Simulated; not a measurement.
Br on the 1x1 (0001) surface of hexagonal WC (cut with top plane W), one in a 2x2 cell, energies for each (29.6 Å²). Energies are against ½ Br2(g), without zero-point or thermal terms; each row is named by its start.

Computed with PBE (plane waves to 420 eV, PAW).

Slab: 29 atoms, 8.4 Å thick at the start under the adsorbate (thin: gaps and levels are the slab's own); k 6x6x1, smearing 0.1 eV, dipole-corrected; 12 atoms held, the rest relaxed; each run with such symmetry as its start has; no spin, no spin-orbit, no U, no dispersion correction.

A negative adsorption energy means that the adsorbate is more stable on the surface than in its reference. Heights count from the host atoms within 0.3 Å of the top one.

```csv
starting site,E_ads (eV),height (Å),nearest host atom (Å),bonded to,Δ work function (eV),lateral drift (Å)
top W,(withheld),2.58,W 2.52,W,(withheld),0.0
over C at depth 1.4 Å,-2.57,1.98,W 2.64,3 W,-1.14,0.0
hollow W-W-W,-2.38,2.12,W 2.72,3 W,(withheld),0.0
bridge W-W (span 2.9 Å),-2.57,1.98,W 2.64,3 W,-1.13,0.8
```

Problem. Some entries are withheld; supply them.

Solution. 
- top W, E_ads (eV): -1.55
- top W, Δ work function (eV): 0.51
- hollow W-W-W, Δ work function (eV): -0.46
